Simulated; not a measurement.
Consider Cd in the hcp (Mg type) structure (space group P6_3/mmc, No. 194; a = 3.029 Å, c = 5.759 Å; relaxed with 0.1 eV smearing). Axes: x lies along a and z along c of the hexagonal cell.

The values are results of PBE, PAW, 420 eV (without spin-orbit coupling), not measurements.

It is then changed as follows: the cell is compressed by 3.00 % along x with no lateral relaxation; the atoms relax in the strained cell.

Task: Predict the stress tensor and what it implies for the stiffness.

Result: Stress of the strained cell less that of the base (GPa, compression positive):
```
    3.0     0.0     0.0
    0.0     1.5     0.0
    0.0     0.0     1.0
```

Then −Δσ_ii/ε with ε = -0.0300 gives secant stiffness values (nonlinear terms included at this strain): C11 ≈ 100 GPa, C12 ≈ 51 GPa and C13 ≈ 33 GPa.

As a check, the harmonic strain energy −½ V₀ Δσ:ε is 6.4 meV/atom; the computed energy rise is 5.9 meV/atom.

Whether these cells are dynamically stable was not tested.
